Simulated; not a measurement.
Start of a relaxation of (PbSe)6/(PbTe)6 rock salt (001) superlattice on PbTe -2.0%:

```
CELL_PARAMETERS angstrom
      4.55238     0.00000     0.00000
      0.00000     4.55238     0.00000
      0.00000     0.00000    38.17659
ATOMIC_POSITIONS crystal
  Pb 0.00000 0.00000 0.00000
  Se 0.50000 0.50000 0.00000
  Pb 0.50000 0.50000 0.07943
  Se 0.00000 0.00000 0.07943
  Pb 0.00000 0.00000 0.15886
  Se 0.50000 0.50000 0.15886
  Pb 0.50000 0.50000 0.23830
  Se 0.00000 0.00000 0.23830
  Pb 0.00000 0.00000 0.31773
  Se 0.50000 0.50000 0.31773
  Pb 0.50000 0.50000 0.39716
  Se 0.00000 0.00000 0.39716
  Pb 0.00000 0.00000 0.48049
  Te 0.50000 0.50000 0.48049
  Pb 0.50000 0.50000 0.56773
  Te 0.00000 0.00000 0.56773
  Pb 0.00000 0.00000 0.65496
  Te 0.50000 0.50000 0.65496
  Pb 0.50000 0.50000 0.74220
  Te 0.00000 0.00000 0.74220
  Pb 0.00000 0.00000 0.82943
  Te 0.50000 0.50000 0.82943
  Pb 0.50000 0.50000 0.91667
  Te 0.00000 0.00000 0.91667
```

Calculation: PBE (plane waves to 420 eV, PAW). Spin–orbit coupling is left out. Its k-point mesh 7×7×1, Fermi–Dirac width 0.01 eV.

Held fixed: cell quantities a, b, angles; free forces relaxed under 0.02 eV/Å.

### Question
What does it relax into, and how much energy is released?

### Answer
The energy falls by 0.073 eV, and the end has space group P4/nmm, which the start had and the run cannot lower.

```
CELL_PARAMETERS angstrom
      4.55238     0.00000     0.00000
      0.00000     4.55238     0.00000
      0.00000     0.00000    38.28674
ATOMIC_POSITIONS crystal
  Pb 0.00000 0.00000 0.99790
  Se 0.50000 0.50000 0.99658
  Pb 0.50000 0.50000 0.07724
  Se 0.00000 0.00000 0.07777
  Pb 0.00000 0.00000 0.15843
  Se 0.50000 0.50000 0.15818
  Pb 0.50000 0.50000 0.23873
  Se 0.00000 0.00000 0.23898
  Pb 0.00000 0.00000 0.31992
  Se 0.50000 0.50000 0.31939
  Pb 0.50000 0.50000 0.39925
  Se 0.00000 0.00000 0.40058
  Pb 0.00000 0.00000 0.48235
  Te 0.50000 0.50000 0.48470
  Pb 0.50000 0.50000 0.57026
  Te 0.00000 0.00000 0.56903
  Pb 0.00000 0.00000 0.65515
  Te 0.50000 0.50000 0.65598
  Pb 0.50000 0.50000 0.74201
  Te 0.00000 0.00000 0.74118
  Pb 0.00000 0.00000 0.82690
  Te 0.50000 0.50000 0.82812
  Pb 0.50000 0.50000 0.91481
  Te 0.00000 0.00000 0.91246
```
